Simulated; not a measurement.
zinc blende GaP, (110) cell, strained to InP (held in plane at the lattice of InP): strain +8.25 and +8.17 % in plane, -2.67 % along the normal after relaxing.

```xyz
4
Lattice="4.2148 0.0000 0.0000 0.0000 5.9557 0.0000 0.0000 0.0000 3.7893" Properties=species:S:1:pos:R:3 pbc="T T T"
Ga     0.0000     0.0195     0.0000
P      2.1074     1.4694     0.0000
Ga     2.1074     2.9974     1.8947
P      0.0000     4.4473     1.8947
```

Methods: PBE (plane waves to 420 eV, PAW); r2SCAN (plane waves to 500 eV, PAW); PBE with spin-orbit coupling (plane waves to 420 eV, PAW); HSE06 (plane waves to 420 eV, PAW); HSE06 with spin-orbit coupling (plane waves to 420 eV, PAW). Geometries and values that name no level are of the first. Values not marked SOC have no spin–orbit coupling; PBE gaps are too small against experiment. Its k-point mesh 7×5×9, Fermi–Dirac width 0.01 eV. HSE06 ran on meshes of its own (5×4×6, 4×3×5); its edges and gaps are taken over the mesh and over extra points off it, mostly where PBE has its edges.

All levels ran on one geometry.

```json
[
 {"level": "PBE", "mesh": "7×5×9", "gap (eV)": "under 0.05", "valence edge over the mean potential (eV)": "–", "conduction edge (eV)": "–"},
 {"level": "r2SCAN", "mesh": "7×5×9", "gap (eV)": "0.36", "valence edge over the mean potential (eV)": "2.51", "conduction edge (eV)": "2.87"},
 {"level": "HSE06", "mesh": "5×4×6", "gap (eV)": "0.74", "valence edge over the mean potential (eV)": "2.28", "conduction edge (eV)": "3.02"},
 {"level": "PBE+SOC", "mesh": "7×5×9", "gap (eV)": "under 0.05", "valence edge over the mean potential (eV)": "–", "conduction edge (eV)": "–"},
 {"level": "HSE06+SOC", "mesh": "4×3×5", "gap (eV)": "0.75", "valence edge over the mean potential (eV)": "2.28", "conduction edge (eV)": "3.03"}
]
```
